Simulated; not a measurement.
## H2S on Si(111):H with two SH

The slab is Si(111) 1x1 surface, 6 top atoms, 3 bilayers, bottom bilayer H-capped and fixed, every top atom capped by H; cell 11.5 x 6.6 Å; two neighbouring H replaced by SH; about 7 Å thick over the host's atoms, 18 atoms held. These are PBE-D3(BJ) (plane waves to 420 eV, PAW) values and carry that method's errors. k mesh 1 x 2 x 1. The slab states were run without spin polarisation. Results hold for this slab, coverage and mesh. Electronic energies at 0 K: ends relaxed, saddle points by climbing-image NEB or a search from the band's top, no zero-point energy. The saddle order is not shown. The ends were relaxed from one prepared geometry each.

1. H2S attacks the fragment of TMA (once exchanged) and alkane forms, starting from the surface left by an earlier step (TMA exchanges a ligand with a surface S-H group and alkane forms), after CH4 has left: the path holds the step and a further gradual relaxation: its top lies 0.78 eV over the relaxed start, the energy is near +0.12 eV before the rise and -0.52 eV after the fall, and the fully relaxed end lies at -0.56 eV.
2. H2S attacks the fragment of TMA (twice exchanged) and alkane forms, starting from the surface left by an earlier step (the surface fragment of TMA exchanges a second ligand with a neighbouring S-H group), after CH4 has left: the path holds the step and a further gradual relaxation: its top lies 0.69 eV over the relaxed start, the energy is near 0.00 eV before the rise and -0.59 eV after the fall, and the fully relaxed end lies at -0.73 eV. The reagent first adsorbs with -0.55 eV. Moving CH4 into the gas changes the energy by +0.16 eV.
3. TMA exchanges a ligand with a surface S-H group and alkane forms: the path is no single step: it dips on the way, to +0.02 eV against the start (images of the band, not relaxed states; only the highest image climbs, so other tops are lower bounds), and its highest point lies 0.38 eV over the start, 0.38 eV over the lowest state before it and 1.30 eV over the lowest state after it; reaction energy between the relaxed ends -0.92 eV. The reagent first adsorbs with -0.72 eV. Moving CH4 into the gas changes the energy by +0.26 eV.

Sign convention: final minus initial. Adsorption energies are against the free molecule and the surface state that the step starts from.

Here TMA is trimethylaluminium monomer, Al(CH3)3.
